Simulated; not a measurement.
Step 2 of the relaxation of O interstitial in zinc-blende GaP, charge −2: positions (Å) and forces (eV/Å). All values below come from PBE, PAW (plane waves to 420 eV). 2×2×2 shifted k-points, no spin polarisation. The relaxation began from host sites, with small random moves. Other starts of this defect can end lower.

```
65
Lattice="11.0145 0.0000 0.0000 0.0000 0.0000 -11.0145 0.0000 11.0145 0.0000" Properties=species:S:1:pos:R:3:forces:R:3 pbc="T T T"
Ga     0.0552     0.0614    -0.0556    0.8166    0.7813   -0.7924
Ga     0.1034     2.6360    -2.6223    0.9195   -0.5687    0.4995
Ga     2.6946     2.6393    -0.1074   -0.9730   -0.4287   -0.5752
Ga     2.6439     0.0490    -2.7051   -0.6067    0.9188    0.7908
P      1.3937     4.2188    -1.3715   -0.1002    0.1864    0.0915
P      1.3756     1.3794    -4.2289   -0.0493   -0.0214   -0.2021
P      4.1771     1.3602    -1.3896    0.6701   -0.1325   -0.1976
P      4.1222     4.1342    -4.1267    0.0228   -0.0578    0.0112
Ga     0.0017     5.5393    -0.0004    0.0915   -0.0040   -0.0776
Ga     0.0098     8.2344    -2.7526   -0.0137   -0.0403    0.0217
Ga     2.7623     8.2360    -0.0065   -0.1085    0.0340   -0.0910
Ga     2.7447     5.5371    -2.7489    0.0230    0.0856   -0.0244
P      1.3673     9.5657    -1.3788    0.0026   -0.3736    0.1215
P      1.3797     6.8885    -4.1608   -0.0032   -0.0004    0.0444
P      4.1580     6.8894    -1.3828   -0.0041   -0.0098   -0.0075
P      4.0840     9.6898    -4.0857    0.2939   -0.3197   -0.3161
Ga     0.0055     0.0048    -5.5443   -0.0085    0.0312   -0.0250
Ga     0.0132     2.7557    -8.2323    0.0144   -0.0165   -0.0211
Ga     2.7528     2.7530    -5.5373   -0.0077    0.0113   -0.0583
Ga     2.7540     0.0100    -8.2388   -0.0753    0.0542   -0.0213
P      1.3782     4.1622    -6.8853    0.0138   -0.0387    0.0172
P      1.3764     1.3860    -9.5728    0.0162   -0.0954    0.3170
P      4.1597     1.3868    -6.8937   -0.0515   -0.0172    0.0192
P      4.0834     4.0822    -9.6945    0.2423    0.2126    0.2272
Ga    -0.0146     5.5002    -5.4957   -0.0364   -0.0870    0.0776
Ga     0.0005     8.2712    -8.2778   -0.0781    0.0585   -0.0498
Ga     2.7668     8.2785    -5.4999    0.0124    0.0571    0.0408
Ga     2.7644     5.4931    -8.2811    0.0431   -0.0313   -0.0527
P      1.3762     9.6184    -6.8934    0.0593    0.0220    0.0282
P      1.3816     6.8894    -9.6223    0.0188   -0.0152   -0.0037
P      4.1260     6.8861    -6.8870    0.0286   -0.0296   -0.0086
P      4.1298     9.6488    -9.6490    0.0330    0.0142    0.0207
Ga     5.5412     0.0174    -0.0112   -0.0610    0.0333   -0.0462
Ga     5.5303     2.7492    -2.7497   -0.0729   -0.0451    0.0961
Ga     8.2330     2.7644    -0.0071    0.0063   -0.0535   -0.0369
Ga     8.2384     0.0090    -2.7573    0.0128    0.0681    0.0450
P      6.8808     4.1635    -1.3818    0.0187   -0.0882   -0.0020
P      6.8782     1.3807    -4.1528    0.0577    0.0003   -0.0292
P      9.5672     1.3803    -1.3703   -0.4829   -0.1275    0.1018
P      9.6999     4.0757    -4.0730   -0.1933    0.2027   -0.1991
Ga     5.4979     5.4984     0.0092   -0.0824   -0.0216    0.0408
Ga     5.5028     8.2792    -2.7688   -0.0672    0.0556   -0.0032
Ga     8.2730     8.2798     0.0043    0.0473    0.0441    0.0230
Ga     8.2854     5.4906    -2.7666    0.0312   -0.0293   -0.0616
P      6.8885     9.6292    -1.3812   -0.0020   -0.0443   -0.0055
P      6.8886     6.8856    -4.1259    0.0011   -0.0174   -0.0558
P      9.6171     6.8871    -1.3781    0.0138    0.0043   -0.0061
P      9.6454     9.6434    -4.1295    0.0070    0.0214   -0.0095
Ga     5.4925    -0.0052    -5.5037   -0.0350   -0.0183    0.0728
Ga     5.4999     2.7725    -8.2829   -0.0366    0.0396   -0.0499
Ga     8.2799     2.7725    -5.4884    0.0333    0.0319    0.0633
Ga     8.2749     0.0003    -8.2685    0.0669   -0.0433   -0.0710
P      6.8893     4.1294    -6.8871   -0.0341    0.0328    0.0387
P      6.8917     1.3812    -9.6195   -0.0252    0.0366   -0.0167
P      9.6191     1.3881    -6.8857   -0.0068   -0.0420    0.0040
P      9.6463     4.1322    -9.6405   -0.0177   -0.0201   -0.0019
Ga     5.5027     5.5051    -5.5045    0.0265    0.0097   -0.0069
Ga     5.4986     8.2630    -8.2669    0.0121    0.0521   -0.0171
Ga     8.2605     8.2700    -5.5059    0.0457   -0.0223    0.0100
Ga     8.2621     5.5072    -8.2662    0.0407    0.0153   -0.0055
P      6.8846     9.6426    -6.8884   -0.0295   -0.0104   -0.0045
P      6.8858     6.8916    -9.6419   -0.0018   -0.0159    0.0050
P      9.6419     6.8893    -6.8882   -0.0471    0.0138    0.0000
P      9.6849     9.6869    -9.6839   -0.3366   -0.3412    0.3629
O      1.3889     1.3723    -1.3975   -0.0953    0.0988   -0.0390
```

The cell's energy here lies 0.54 eV above the relaxed end, reached after 5 steps.
